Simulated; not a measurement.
A structure of MoTe2 on TaSe2 (TaSe2 trigonal-prismatic (1H); MoTe2 trigonal-prismatic (1H); layers strained to one cell) off equilibrium:

```xyz
6
Lattice="3.4374 0.0000 0.0000 -1.7187 2.9769 0.0000 0.0000 0.0000 28.0800" Properties=species:S:1:pos:R:3 pbc="T T T"
Se     1.7187     0.9923     9.0000
Ta     0.0000     1.9846    10.6800
Se     1.7187     0.9923    12.3600
Te     0.0000     1.9846    15.4600
Mo     1.7187     0.9923    17.2700
Te     0.0000     1.9846    19.0800
```

Method: PBE (plane waves to 420 eV, PAW). Spin–orbit coupling is left out; the runs are not spin-polarised. Its k-point mesh 15×15×1, Fermi–Dirac width 0.05 eV. A dipole correction is on.

Problem. What forces act on the atoms (eV/Å, in the order given)?

Solution. 
| atom | Fx | Fy | Fz |
|---|---|---|---|
| Se1 | 0.000 | 0.000 | -0.170 |
| Ta2 | 0.000 | 0.000 | 0.043 |
| Se3 | 0.000 | 0.000 | -0.089 |
| Te4 | 0.000 | 0.000 | -0.505 |
| Mo5 | 0.000 | 0.000 | 0.087 |
| Te6 | 0.000 | 0.000 | 0.634 |
